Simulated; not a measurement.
MgH2 (rutile type), cell Mg24H48, at 300 K and a fixed volume of 10.28 Å³/atom (total pressure 1.0 GPa in the classical run, on this k-sampling). Calculation: PBE (plane waves, PAW). k-points: Γ only. The nuclei were sampled twice by Langevin dynamics: as classical particles (1.8 ps), and as quantum particles by path-integral MD with a ring of 8 beads (0.8 ps). The classical run's thermal shifts were scaled from its mean of 302 K to the target. k_BT = 25.9 meV.

### Question
Are classical nuclei good enough here for the energy, the pressure and the atoms' spread?

### Answer
The quantum kinetic energy is 1.96 times 3k_BT/2; the total energy differs by +74 ± 1 meV/atom and the pressure by +1.08 ± 0.02 GPa. U_iso of H goes from 0.014 Å² to 0.024 Å²; U_iso of Mg goes from 0.0078 Å² to 0.0085 Å². Classical nuclei miss much here.
